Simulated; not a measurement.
The parent structure is GaAgS2 in the chalcopyrite structure (space group I-42d, No. 122; a = 5.6513 Å, c = 10.4988 Å). Axes: x, y, z lie along a, b, c of the conventional cell.

Modification: uniaxial strain ε_xx = −0.29 %, all other strain components held at zero, atoms relaxed at fixed cell.

Level of theory: PBEsol, spin-orbit coupling left out.

Task: Give the band edges at the high-symmetry points of the new zone, measured from its valence-band maximum.

Result: 
```json
[
 {"point": "Γ", "valence edge (eV)": "0.00", "conduction edge (eV)": "0.94"},
 {"point": "X", "valence edge (eV)": "-0.90", "conduction edge (eV)": "2.94"},
 {"point": "F₂", "valence edge (eV)": "-0.32", "conduction edge (eV)": "2.77"},
 {"point": "Σ₀", "valence edge (eV)": "-0.32", "conduction edge (eV)": "2.77"},
 {"point": "Y₀", "valence edge (eV)": "-0.33", "conduction edge (eV)": "2.78"},
 {"point": "U₀", "valence edge (eV)": "-0.33", "conduction edge (eV)": "2.78"},
 {"point": "R", "valence edge (eV)": "-0.39", "conduction edge (eV)": "2.78"},
 {"point": "W", "valence edge (eV)": "-0.63", "conduction edge (eV)": "2.52"},
 {"point": "S", "valence edge (eV)": "-0.40", "conduction edge (eV)": "2.78"},
 {"point": "T", "valence edge (eV)": "-0.50", "conduction edge (eV)": "2.17"}
]
```

The gap is 0.94 eV, direct at Γ.

Whether these cells are dynamically stable was not tested. k-point labels follow each cell's own Brillouin zone.
